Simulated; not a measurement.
A structure of PbTiO3/LaScO3 cubic perovskite (001) superlattice La4Pb4Sc3Ti5O24 on LaScO3, with like interfaces (PbTiO3 and LaScO3 held in this type, which need not be the stable form; untilted and non-polar, as the cell's symmetry holds it, where a distortion can lie lower) off equilibrium:

```
CELL_PARAMETERS angstrom
      4.07074     0.00000     0.00000
      0.00000     4.07074     0.00000
      0.00000     0.00000    31.72634
ATOMIC_POSITIONS crystal
  Pb 0.00000 0.00000 0.06121
  O  0.50000 0.50000 0.06121
  Ti 0.50000 0.50000 0.12243
  O  0.50000 0.00000 0.12243
  O  0.00000 0.50000 0.12243
  Pb 0.00000 0.00000 0.18364
  O  0.50000 0.50000 0.18364
  Ti 0.50000 0.50000 0.24485
  O  0.50000 0.00000 0.24485
  O  0.00000 0.50000 0.24485
  Pb 0.00000 0.00000 0.30607
  O  0.50000 0.50000 0.30607
  Ti 0.50000 0.50000 0.36728
  O  0.50000 0.00000 0.36728
  O  0.00000 0.50000 0.36728
  Pb 0.00000 0.00000 0.42850
  O  0.50000 0.50000 0.42850
  Ti 0.50000 0.50000 0.48971
  O  0.50000 0.00000 0.48971
  O  0.00000 0.50000 0.48971
  La 0.00000 0.00000 0.55239
  O  0.50000 0.50000 0.55239
  Sc 0.50000 0.50000 0.61655
  O  0.50000 0.00000 0.61655
  O  0.00000 0.50000 0.61655
  La 0.00000 0.00000 0.68070
  O  0.50000 0.50000 0.68070
  Sc 0.50000 0.50000 0.74485
  O  0.50000 0.00000 0.74485
  O  0.00000 0.50000 0.74485
  La 0.00000 0.00000 0.80901
  O  0.50000 0.50000 0.80901
  Sc 0.50000 0.50000 0.87316
  O  0.50000 0.00000 0.87316
  O  0.00000 0.50000 0.87316
  La 0.00000 0.00000 0.93732
  O  0.50000 0.50000 0.93732
  Ti 0.50000 0.50000 0.00000
  O  0.50000 0.00000 0.00000
  O  0.00000 0.50000 0.00000
```

Computed with PBE (plane waves to 420 eV, PAW). No spin–orbit coupling; the runs are not spin-polarised. Its k-point mesh 9×9×1, Fermi–Dirac width 0.05 eV.

Problem. What forces act on the atoms (eV/Å, in the order given), and what is the pressure?

Solution. 
| atom | Fx | Fy | Fz |
|---|---|---|---|
| Pb1 | 0.000 | 0.000 | 0.772 |
| O2 | 0.000 | 0.000 | -0.705 |
| Ti3 | 0.000 | 0.000 | 0.545 |
| O4 | 0.000 | 0.000 | -0.228 |
| O5 | 0.000 | 0.000 | -0.228 |
| Pb6 | 0.000 | 0.000 | 0.143 |
| O7 | 0.000 | 0.000 | -0.173 |
| Ti8 | 0.000 | 0.000 | 0.000 |
| O9 | 0.000 | 0.000 | 0.000 |
| O10 | 0.000 | 0.000 | 0.000 |
| Pb11 | 0.000 | 0.000 | -0.143 |
| O12 | 0.000 | 0.000 | 0.173 |
| Ti13 | 0.000 | 0.000 | -0.545 |
| O14 | 0.000 | 0.000 | 0.228 |
| O15 | 0.000 | 0.000 | 0.228 |
| Pb16 | 0.000 | 0.000 | -0.772 |
| O17 | 0.000 | 0.000 | 0.705 |
| Ti18 | 0.000 | 0.000 | -1.099 |
| O19 | 0.000 | 0.000 | 1.268 |
| O20 | 0.000 | 0.000 | 1.268 |
| La21 | 0.000 | 0.000 | -0.316 |
| O22 | 0.000 | 0.000 | -1.072 |
| Sc23 | 0.000 | 0.000 | 0.286 |
| O24 | 0.000 | 0.000 | -0.050 |
| O25 | 0.000 | 0.000 | -0.050 |
| La26 | 0.000 | 0.000 | 0.033 |
| O27 | 0.000 | 0.000 | -0.094 |
| Sc28 | 0.000 | 0.000 | 0.000 |
| O29 | 0.000 | 0.000 | 0.000 |
| O30 | 0.000 | 0.000 | 0.000 |
| La31 | 0.000 | 0.000 | -0.033 |
| O32 | 0.000 | 0.000 | 0.094 |
| Sc33 | 0.000 | 0.000 | -0.286 |
| O34 | 0.000 | 0.000 | 0.050 |
| O35 | 0.000 | 0.000 | 0.050 |
| La36 | 0.000 | 0.000 | 0.316 |
| O37 | 0.000 | 0.000 | 1.072 |
| Ti38 | 0.000 | 0.000 | 1.099 |
| O39 | 0.000 | 0.000 | -1.268 |
| O40 | 0.000 | 0.000 | -1.268 |

Pressure: -3.40 GPa.
